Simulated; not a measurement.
**AlN: response to strain**

The parent structure is AlN in the wurtzite structure (space group P6_3mc, No. 186; a = 3.1302 Å, c = 5.0180 Å). Axes: x lies along a and z along c of the hexagonal cell.

Strains are applied to the cell and any free atomic positions relax.

Method: PBE (plane waves to 420 eV, PAW, scalar-relativistic without spin-orbit coupling).

Notes on the quantities. pressure: mean of the normal stresses, compression positive.

```csv
change,electron mass,band gap,pressure
base,–,4.03 eV,0.0 kbar
uniaxial strain ε_xx = −3.00 %,"0.29 mₑ along z, 0.31 mₑ across (at Γ)",…,63.8 kbar
uniaxial strain ε_xx = −1.80 %,"0.28 mₑ along z, 0.30 mₑ across (at Γ)",…,37.3 kbar
uniaxial strain ε_xx = −1.20 %,"0.28 mₑ along z, 0.30 mₑ across (at Γ)",4.17 eV,24.6 kbar
uniaxial strain ε_xx = −0.60 %,"0.30 mₑ along x, 0.30 mₑ along y, 0.28 mₑ along z (at Γ)",4.10 eV,…
```

Fill in the withheld entries from the trend.


- uniaxial strain ε_xx = −3.00 %, band gap: 4.33 eV
- uniaxial strain ε_xx = −1.80 %, band gap: 4.23 eV
- uniaxial strain ε_xx = −0.60 %, pressure: 12.1 kbar

Masses are band curvatures over ±0.01 Å⁻¹ around the edge. No phonon test of stability was made.

The program is a quantum-chemistry and plane-wave code.
